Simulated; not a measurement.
Cd: response to strain

The parent structure is Cd in the hcp (Mg type) structure (space group P6_3/mmc, No. 194; a = 3.029 Å, c = 5.759 Å; relaxed with 0.1 eV smearing). Axes: x lies along a and z along c of the hexagonal cell.

Strains are applied to the cell and any free atomic positions relax; under biaxial strain the out-of-plane vector relaxes too.

Levels (PAW): PBE (420 eV, no SOC); r2SCAN (500 eV, no spin-orbit coupling); PBE+SOC (420 eV, with spin-orbit coupling).

Pressures by level, all at the geometries relaxed with PBE:

```csv
case,PBE,r2SCAN,PBE+SOC
base,0.0 GPa,-2.3 GPa,-0.1 GPa
"biaxial strain +0.62 %, plane normal [001], relaxed out of plane",-0.3 GPa,-2.6 GPa,-0.4 GPa
"biaxial strain +1.18 %, plane normal [001], relaxed out of plane",-0.5 GPa,-2.8 GPa,-0.6 GPa
uniaxial strain ε_zz = +0.44 %,-0.1 GPa,-2.4 GPa,-0.3 GPa
"strain tensor (xx, yy, zz, yz, xz, xy) = (−0.45, −0.77, +0.38, −0.07, +0.83, +0.24) %",0.5 GPa,-1.8 GPa,0.4 GPa
tensor shear ε_xz = +0.73 %,0.0 GPa,-2.3 GPa,-0.1 GPa
```

Single points use the geometry relaxed with PBE. Their cutoffs differ, which shifts pressures a little. Differences between runs with and without spin-orbit coupling are approximate. No phonon test of stability was made.
